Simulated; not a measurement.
# Computed paths: interstitial Mg in beta Si3N4, charge state +2

Defect: interstitial Mg in beta Si3N4, charge state +2. The numbers are results of PBE, PAW (plane waves to 420 eV), not measurements.

84-site cell at the relaxed PBE lattice, the Γ point alone, smearing 0.01 eV, spin-restricted, no finite-size correction. Static, classical nuclei. The charge state is imposed; whether it is stable for some Fermi level was not computed. Sites that were not tried may lie lower.

Barriers: single points on a 2×2×2 k-point mesh shifted by half a step along c at the bands' geometries.

```tsv
Route	Start site over the lowest site run (eV)	Hop (Å)	Forward barrier (eV)	Backward barrier (eV)	Neighbours at the start	Neighbours at the saddle	Saddle order	Forward, on the band's own sampling (eV)
a direct jump of one Mg atom	0.00	1.49	0.09	0.09	N at 2.36, N at 2.37, N at 2.39, N at 2.40, N at 2.40, N at 2.42; 2 Si at 2.84, 2 Si at 2.85, 2 Si at 2.87 Å	N at 2.25, 2 N at 2.27, 2 N at 2.74, 2 N at 2.76, 2 N at 2.81; Si at 2.75, 2 Si at 2.78 Å	not checked, on a symmetry element	0.10
```

Paths come from nudged elastic bands with a climbing image.  A band can be held on a symmetry element, so unchecked saddle points there may be too high. A further band (a direct jump of one Mg atom, 2.95 Å) gave 0.10 eV forward on its own sampling, 0.10 eV above the lowest site run, but a shoulder points to a second hump between its images, so it is not taken as a result. A further band (a direct jump of one Mg atom, 2.24 Å) gave 0.10 eV forward on its own sampling, 0.10 eV above the lowest site run, but its end point lies practically at the top of the path (backward barrier 0.00 eV), so it is not taken as a result.
